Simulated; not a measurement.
KI: response to strain

The parent structure is KI in the rock salt structure (space group Fm-3m, No. 225; a = 7.006 Å). Axes: x, y, z lie along the cube axes.

Strains are applied to the cell and any free atomic positions relax; under biaxial strain the out-of-plane vector relaxes too.

Computed with PBEsol (PAW, scalar-relativistic without spin-orbit coupling).

| variant | shortest interatomic distance | ratio −ε⊥/ε∥ | band gap |
|---|---|---|---|
| base | 6.619 bohr | – | 3.87 eV |
| biaxial strain −2.50 %, plane normal [111], relaxed out of plane | 6.575 bohr | 1.16 | 3.85 eV |
| biaxial strain −2.08 %, plane normal [111], relaxed out of plane | 6.582 bohr | 1.16 | 3.86 eV |
| biaxial strain −1.67 %, plane normal [111], relaxed out of plane | 6.590 bohr | 1.18 | 3.86 eV |
| biaxial strain −1.25 %, plane normal [111], relaxed out of plane | 6.598 bohr | 1.19 | 3.87 eV |
| biaxial strain +0.42 %, plane normal [111], relaxed out of plane | 6.628 bohr | – | 3.85 eV |
| biaxial strain +1.25 %, plane normal [111], relaxed out of plane | 6.643 bohr | … | 3.80 eV |
| biaxial strain +1.67 %, plane normal [111], relaxed out of plane | 6.651 bohr | 1.17 | 3.78 eV |
| biaxial strain +2.08 %, plane normal [111], relaxed out of plane | 6.658 bohr | 1.18 | 3.75 eV |
| biaxial strain +2.50 %, plane normal [111], relaxed out of plane | 6.666 bohr | 1.19 | … |

### Question
Fill in the withheld entries from the trend.

### Answer

- biaxial strain +1.25 %, plane normal [111], relaxed out of plane, ratio −ε⊥/ε∥: 1.15
- biaxial strain +2.50 %, plane normal [111], relaxed out of plane, band gap: 3.73 eV

Spin-orbit coupling, missing from the scalar runs, can matter with I. Whether these cells are dynamically stable was not tested.
